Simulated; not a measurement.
Given:

```
SnO2
1.0
    4.83063     0.00000     0.00000
    0.00000     4.83063     0.00000
    0.00000     0.00000     3.23237
Sn O
2 4
Cartesian
  0.00000   0.00000   0.00000
  2.41531   2.41531   1.61619
  1.48084   1.48084   0.00000
  3.89616   0.93447   1.61619
  0.93447   3.89616   1.61619
  3.34978   3.34978   0.00000
```

No spin polarisation.

Calculations: PBE (PAW; 420 eV plane waves; no spin-orbit coupling), earlier PAW set. k-mesh 7×7×10 (Γ-centred); smearing 0.05 eV (Fermi–Dirac).

**Question.** What is the computed electron mass (principal values)?

**Answer.** 0.16, 0.17, 0.17 mₑ (at Γ).

**Question.** Predict the valence-band top at Γ (three highest levels, from the VBM).

**Answer.** 0.00, -0.74, -0.74 eV.

**Question.** Estimate the band gap.

**Answer.** 0.70 eV.

Load acts through the strain it causes; cell and atoms are relaxed under it. Masses are band curvatures over ±0.01 Å⁻¹ around the edge. Beyond what the load breaks, stability against distortions was not tested. The cell was made from SnO2 in the rutile structure (space group P4_2/mnm, No. 136) by this change: uniaxial stress, 0.5 GPa compression along z.
